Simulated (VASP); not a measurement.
# ZnS: transverse stress against strain

ZnS (zinc blende, F-43m, 19.199 Å³/atom and stress up to 0.22 GPa in the relaxed cell, cube axes along x, y and z) under a strain ε along a cube axis (axis z), the other axes held. PBEsol in VASP (plane waves, PAW), 480 eV, 10×10×10 Γ-centred mesh, Gaussian smearing 0.05 eV; ions are relaxed, or left where forces stay under 0.02 eV/Å, within the symmetry of each cell. Stress is positive for a compressed cell.

Here s stands for strain and y for stress xx.

| strain (%) | stress xx (GPa) |
|---|---|
| -1.50 | 1.26 |
| -1.00 | 0.90 |
| -0.50 | 0.55 |
| 0.00 | 0.22 |
| 0.50 | -0.10 |
| 1.00 | -0.42 |
| 1.50 | -0.72 |
| 3.00 | ? |

Fit y against s with a straight line, and predict the withheld value at s = 3.00.

Means: s 0, y 0.241. About the means, the sum of products is -4.6150 and the sum of squares of s is 7.0000; the slope is their ratio. Least squares gives y = 0.241 - 0.6593·s. Residuals (row less fit): 0.030, 0.000, -0.021, -0.021, -0.011, -0.002, 0.028; standard error 0.023 (degrees of freedom: 5). The slope gives the elastic constant C12 = 65.9 ± 0.9 GPa (± standard error of the fit, which holds the terms cut off). At the withheld row, y = 0.241 - 0.6593 × 3.0 = -1.737 GPa. The calculation gives -1.57 GPa, 0.167 GPa above the prediction (5.9 % of the range of y in the table). The row lies outside the fitted rows, so this is an extrapolation. From the scatter of the fitted rows alone, a prediction at this place has a standard error of 0.036 GPa, so the miss is 4.6 times that.

A polynomial of degree 2 through the 12 other runs of the series gives -1.56 there, so most of the miss is curvature that the fit leaves out. Rows are the converged runs of the series near zero and its far end, less any whose ions stayed unrelaxed beside relaxed ones; series whose fitted rows scatter by over a few per cent of the range, as at a crossing or softening among them, aren't shown in this form. Most that stay on the fit to the last digits aren't either.
